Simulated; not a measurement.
Sn (diamond, Fd-3m), quasi-harmonic approximation with PBEsol density-functional theory (plane waves, PAW).

| T (K) | α_L (10⁻⁶/K) | C_P (J/mol/K) | bulk modulus B_T (GPa) | γ |
|---|---|---|---|---|
| 50 | -0.8 | 11.7 | 40.3 | -0.18 |
| 100 | 3.0 | 19.2 | 39.9 | 0.40 |
| 150 | 4.7 | 22.1 | 39.5 | 0.54 |
| 200 | 5.5 | 23.3 | 39.0 | 0.59 |
| 250 | 6.0 | 23.9 | 38.6 | 0.62 |
| 300 | [?] | 24.3 | 38.1 | 0.64 |
| 350 | 6.6 | 24.5 | [?] | 0.65 |
| 400 | 6.8 | 24.7 | 37.3 | 0.66 |

Q: Complete the blanks.

A: 
- 300, α_L (10⁻⁶/K): 6.3
- 350, bulk modulus B_T (GPa): 37.7

No phase change or melting is allowed for: the numbers belong to this structure as given.

The program is a quantum-chemistry and plane-wave code.
